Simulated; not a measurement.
# Formation energy of Fe_Cu in Cu (fcc, Fm-3m): levels of theory

This concerns the formation energy of Fe_Cu in Cu (fcc, Fm-3m). Reaction: 31 Cu (fcc) + Fe (bcc) → cell A.

A: a supercell of 32 sites of Cu (fcc, Fm-3m) with Fe on a Cu site (12 Cu at 2.57 Å); spin state with PBE: net moment 2.9 μB a cell.

Fe (bcc, Im-3m), 1 atom in the cell; spin state with PBE: net moment 2.2 μB a cell.

The program with PAW potentials; structures come from PBE relaxations, nuclei static, no net charge. The program runs with its PAW set soft_1. Other levels take these structures. The lattices are those relaxed with PBE, so at other levels the solids can be strained, which adds to the spread. Larger cells are relaxed from a start prepared with the learned potential CHGNet, on a coarser mesh till forces fall under 0.03 eV/Å, which some starts already meet. A dispersion term (D3(BJ), or D4 for r2SCAN) was computed beside these levels and is taken off wherever the name lacks it. Space groups of crystals are read within 0.01 Å. Spin states are those reached from the starting moments, not proven ground states. Mesh and cell size may move defect energies by 0.1 eV or more. Cell A has symmetry Pm-3m within 0.02 Å and got no random move, so less symmetric positions, which may lie lower, weren't tried.

```csv
Functional,value (eV)
PBE,0.72
PBE+D3(BJ),?
LDA,?
PBEsol,0.75
RPBE,0.69
```

**Question.** Some entries are withheld; supply them.

**Answer.** 
- PBE+D3(BJ), value (eV): 0.79
- LDA, value (eV): 0.80

The levels shown span 0.11 eV, from RPBE (0.69) to LDA (0.80).
